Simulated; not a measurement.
**Effect of Zn → Cd on ZnInGaO4**

The parent structure is ZnInGaO4 (space group R3m, No. 160; a = 3.3560 Å, c = 26.1140 Å (hexagonal axes)). This is an ordered model with Ga and Zn in separate layers; in the real crystal (R-3m) they share one site at random.

One thing is altered: full substitution Zn → Cd; the structure is relaxed again.

Computed with PBE (PAW; 420 eV plane waves; no SOC), earlier PAW set. k-mesh 11×11×11 (Γ-centred); smearing 0.05 eV (Fermi–Dirac).

- Volume per atom = 13.24 Å³ (base 12.13 Å³)
- Density = 6.47 g/cm³ (base 6.14 g/cm³)
- c/a ratio = 7.994 (base 7.781)
- Shortest interatomic distance = 1.948 Å (base 1.938 Å)
- Band gap = 0.63 eV (base 1.11 eV)
- Gap character = direct at Γ (base direct at Γ)
- Width of the top valence band = 0.37 eV (base 0.45 eV)
- Electron mass = 0.13 mₑ along c, 0.15 mₑ across (at Γ) (base 0.17 mₑ along c, 0.19 mₑ across (at Γ))
- Valence-band top at Γ (three highest levels, from the VBM) = 0.00, 0.00, -0.46 eV (base 0.00, 0.00, -0.48 eV)

Final structure:

```
CELL_PARAMETERS angstrom
      1.71241     0.98866     9.12568
     -1.71241     0.98866     9.12568
      0.00000    -1.97732     9.12568
ATOMIC_POSITIONS crystal
  In 0.99153 0.99153 0.99153
  Ga 0.21567 0.21567 0.21567
  Cd 0.77785 0.77785 0.77785
  O  0.14449 0.14449 0.14449
  O  0.88426 0.88426 0.88426
  O  0.28832 0.28832 0.28832
  O  0.69787 0.69787 0.69787
```

Masses are band curvatures over ±0.01 Å⁻¹ around the edge. Stability against distortions was not tested. As relaxed here, CdInGaO4 is a hypothetical phase, not in the database extracts checked.
